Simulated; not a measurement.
S on the 1x1 (0001) surface of hexagonal WC (cut with top plane W), one in a 2x2 cell, energies for each (29.6 Å²). Energies are against ⅛ S8(g), without zero-point or thermal terms; each row is named by its start.

Computed with PBE (plane waves to 420 eV, PAW).

Set-up: 29 atoms, 8.4 Å thick at the start under the adsorbate (thin: gaps and levels are the slab's own); mesh 6x6x1; 0.1 eV smearing; dipole correction on; 12 atoms held, the rest relaxed; each run with such symmetry as its start has; spin where the adsorbate may keep a moment, no spin-orbit, no U, no dispersion correction.

A negative adsorption energy means that the adsorbate is more stable on the surface than in its reference. Heights count from the host atoms within 0.3 Å of the top one.

| starting site | E_ads (eV) | height (Å) | nearest host atom (Å) | bonded to | Δ work function (eV) | lateral drift (Å) | moment (μB) |
|---|---|---|---|---|---|---|---|
| top W | -0.94 | 2.32 | W 2.20 | W | ? | 0.0 | 0.0 |
| over C at depth 1.4 Å | -3.51 | 1.72 | W 2.43 | 3 W | 0.13 | 0.0 | – |
| hollow W-W-W | -2.69 | ? | W 2.46 | 3 W | 0.30 | 0.0 | – |
| bridge W-W (span 2.9 Å) | -3.51 | 1.72 | W 2.43 | 3 W | 0.13 | 0.8 | – |

Problem. Complete the blanks.

Solution. 
- top W, Δ work function (eV): 0.34
- hollow W-W-W, height (Å): 1.77
